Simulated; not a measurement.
**Convergence study of shifted k-point meshes for GaAs (R3m, 2 atoms in the cell)**

```xyz
2
Lattice="0.0000 2.8391 2.8391 2.8391 0.0000 2.8391 2.8391 2.8391 0.0000" Properties=species:S:1:pos:R:3 pbc="T T T"
Ga     0.0289     0.0289     0.0289
As     1.4196     1.4196     1.4196
```

Level of theory: PBEsol, default PAW files made with PBE (plane waves).

Base settings: basis.ecutwfc = 30.9 Ry; kpoints.mp_grid.grid = 8 8 8; hamiltonian.xc = pbesol; hamiltonian.pseudopotentials = {kind: paw} (the program's default PAW files); scf.occupations.method = fermi_dirac; scf.occupations.width = 0.0015 Ry.

In this ladder: kpoints.mp_grid.shift = 0.5 0.5 0.5.

Shifted meshes do not hold Γ, so a gap read on them misses any band edge there.

Only quantities that move along the ladder and can be compared are tabulated.

The count of work is k-points × plane waves × bands × iterations; it is no time. 

The starting cell has typed, rounded lattice constants, without a prior relaxation at this level. Its lattice was rescaled by up to half a per cent. One atom was moved a little off its site on purpose. The program's pressure includes its estimate of the finite-basis (Pulay) stress.

```csv
kpoints.mp_grid.grid,free energy less the last step's (meV/atom),pressure (GPa),largest difference of a force vector from the last step's (eV/Å),gap on the mesh (eV),count of work / last
2 2 2,76.30,-0.32,0.622,1.961,0.0020
3 3 3,9.32,-0.63,0.111,1.284,0.0059
4 4 4,2.07,-0.63,0.012,1.280,0.0099
5 5 5,0.79,-0.62,0.009,1.084,0.019
6 6 6,0.42,-0.61,0.011,1.095,0.028
7 7 7,0.26,-0.60,0.009,1.011,0.043
8 8 8,0.16,-0.60,0.007,0.998,0.059
9 9 9,0.11,-0.60,0.005,0.903,0.084
10 10 10,0.07,-0.60,0.003,0.825,0.11
11 11 11,0.05,-0.60,0.002,0.761,0.14
12 12 12,0.03,-0.60,0.002,0.708,0.18
13 13 13,0.02,-0.59,0.001,0.662,0.23
14 14 14,0.02,-0.59,0.001,0.623,0.28
16 16 16,0.01,-0.59,0.000,0.561,0.40
18 18 18,0.00,-0.59,0.000,0.514,0.56
20 20 20,0.00,-0.59,0.000,0.476,0.76
22 22 22,0.00,-0.59,0.000,0.447,1.0
```

Coarsest kpoints.mp_grid.grid that holds the pressure within 0.2 GPa of the last step, with all finer ones: 3 3 3, at 0.0059 of the last step's count of work; the step before is off by 0.28 GPa.

Coarsest kpoints.mp_grid.grid that holds the forces within 0.01 eV/Å of the last step, with all finer ones: 7 7 7, at 0.043 of the last step's count of work; the step before is off by 0.011 eV/Å.

The gap on the mesh jumps up and down from mesh to mesh; it is no smooth measure of convergence.

Keys are those of the program.
